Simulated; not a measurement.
Cell and atoms of amorphous silicon (Si$_{64}$): The frame is taken from the quench, at a set temperature of 300 K (mean kinetic temperature of the stretch 337 K), run with the CHGNet potential and a short-range wall. The volume is set by the preparation, not predicted. It is a model cell: composition and starting density were chosen by hand, and all elements were melted together. Levels lie close to the Fermi energy in this frame, and no moments were tried. The stretch lasted under a few ps.

```xyz
64
Lattice="10.9154 0.0000 0.0000 0.0000 10.9154 0.0000 0.0000 0.0000 10.9154" Properties=species:S:1:pos:R:3 pbc="T T T"
Si     9.8110     5.8136     0.3295
Si     0.5852     9.1574    10.3932
Si     7.3098     3.1725     3.8433
Si     7.1682     5.4429     4.4985
Si    10.0127     0.7721     7.4456
Si     9.1993     6.2699     5.4610
Si     5.7788     1.0647     1.2203
Si     1.2153     8.0983     7.0664
Si     3.4687     3.7805     7.3148
Si     9.1900     3.7473    10.1415
Si     4.6556     0.5474     8.8043
Si     3.1177     1.5006     3.8777
Si     7.3759     5.5293     0.5825
Si     6.9356     3.4119     8.7456
Si     9.4283     2.5369     3.0838
Si     6.4991     9.8117     8.2863
Si     5.1303     2.4716     3.0946
Si     8.6175     9.6259     7.1921
Si     7.5388     9.3218     3.2078
Si    10.3575     4.5321     6.4706
Si     7.4011     1.8742     5.9721
Si     1.3408     2.1721     0.3054
Si     2.6972     5.0552     3.7635
Si     4.3726     9.9245     1.0162
Si     5.3427     2.3526    10.2303
Si     4.3678     4.5270     2.3354
Si     7.8686    10.6778     5.1477
Si     9.1258     7.1847     7.8257
Si     2.5251     0.6342     7.6786
Si     2.5016    10.5473     2.6176
Si     5.4923     8.2685     2.8544
Si     9.8350     0.7803     4.5717
Si     7.1209     5.7696     8.2794
Si     1.6046     3.1023     4.3842
Si    10.1474    10.5934     1.0981
Si     1.7313     7.0290     2.7637
Si     6.1556     6.1031     2.5696
Si     0.8322    10.1957     8.2206
Si     3.3595     7.6759     7.9172
Si     1.4948     2.8198     6.7414
Si     2.6306     4.8498     9.2933
Si     6.0185     6.7174     9.9830
Si     0.3907     2.1057     9.0871
Si     7.2287     8.7827    10.2832
Si     5.2885     8.2351     6.8300
Si     3.8995     0.3086     5.6111
Si    10.9112    10.0790     3.1809
Si     0.4750     5.9748     8.0993
Si     3.5335     3.6644     0.2662
Si     3.4913     5.6580     5.8770
Si     3.6758     6.8662    10.0498
Si     5.0853     1.9335     7.0132
Si     2.3114     7.9800     0.6982
Si     2.1412    10.6729     0.2926
Si     5.8852     6.0787     6.2414
Si     7.5720    10.3997     1.0167
Si     8.8928     3.0207     7.3780
Si     2.4722     7.8806     5.0646
Si    10.4574     6.3410     2.6799
Si     9.9695     2.0010     0.8557
Si    10.4942     4.3991     3.9986
Si     9.5297     8.1917     3.6233
Si     4.4055     8.9664     4.8265
Si     9.4850     7.7432    10.0411
```

All values below come from PBE, scalar-relativistic without spin-orbit coupling (plane waves to 420 eV, PAW). Sampling: one k-point at (1/4, 1/4, 1/4); Fermi-Dirac width 0.05 eV; no spin polarisation. One k-point is coarse where levels lie close to the Fermi energy, as here: forces can move by some tenths of an eV/Å on a denser mesh.

Problem. What static pressure (without the ions' kinetic part) does the frame have on this sampling and cutoff?

Solution. -0.30 GPa

Problem. Give the forces on the atoms.

Solution. 
```tsv
atom	Fx	Fy	Fz
Si1	-0.21	-0.56	0.77
Si2	-1.06	-0.13	-0.15
Si3	-0.93	-0.76	1.01
Si4	0.83	-0.25	-0.05
Si5	0.08	-0.61	-0.82
Si6	-0.31	1.79	-0.42
Si7	0.18	-0.13	0.16
Si8	-0.12	-0.19	0.11
Si9	0.69	0.44	0.32
Si10	0.04	-0.73	-0.04
Si11	0.06	0.00	0.37
Si12	0.31	-0.20	-0.95
Si13	-0.09	0.12	0.22
Si14	1.05	0.47	0.66
Si15	-0.30	0.16	0.17
Si16	-0.36	-0.32	-0.30
Si17	0.78	-0.35	-0.46
Si18	-0.62	0.61	-0.09
Si19	-0.56	0.48	-0.40
Si20	1.17	-0.22	-0.26
Si21	-1.34	0.99	-0.75
Si22	1.44	-0.08	0.17
Si23	-0.07	0.44	-0.34
Si24	0.00	-0.41	0.78
Si25	-0.40	-0.28	0.31
Si26	0.53	-0.09	-0.65
Si27	-0.27	-1.13	0.05
Si28	-0.37	0.17	-0.70
Si29	1.15	0.54	-0.60
Si30	-0.64	-0.46	0.05
Si31	-0.69	1.45	-0.47
Si32	1.32	0.05	0.33
Si33	-0.18	-0.54	-1.44
Si34	-0.95	0.46	0.11
Si35	-0.97	-0.24	-1.05
Si36	0.75	-0.20	1.38
Si37	-0.07	-0.70	-1.07
Si38	-0.90	-0.95	-0.05
Si39	-0.43	-0.13	-0.10
Si40	-0.95	-0.89	0.98
Si41	0.05	0.27	-0.14
Si42	-0.07	0.58	1.41
Si43	-0.16	0.69	-0.94
Si44	-0.01	-0.29	0.09
Si45	1.05	0.94	0.46
Si46	-0.03	-0.15	1.05
Si47	1.01	0.05	0.95
Si48	0.19	0.03	0.10
Si49	-0.65	-0.49	-0.47
Si50	0.91	0.59	0.55
Si51	-0.24	-0.25	-0.01
Si52	0.87	0.38	-0.95
Si53	0.45	0.27	-0.06
Si54	0.77	1.17	0.13
Si55	-0.67	-0.37	0.75
Si56	0.70	0.05	0.99
Si57	-0.62	-1.14	0.55
Si58	-1.36	-0.97	-0.77
Si59	-0.28	-0.53	-1.28
Si60	0.17	1.02	-0.33
Si61	0.15	-1.05	0.14
Si62	0.05	-0.47	0.92
Si63	0.46	1.17	-0.04
Si64	-0.34	0.90	0.11
```
(forces in eV/Å)
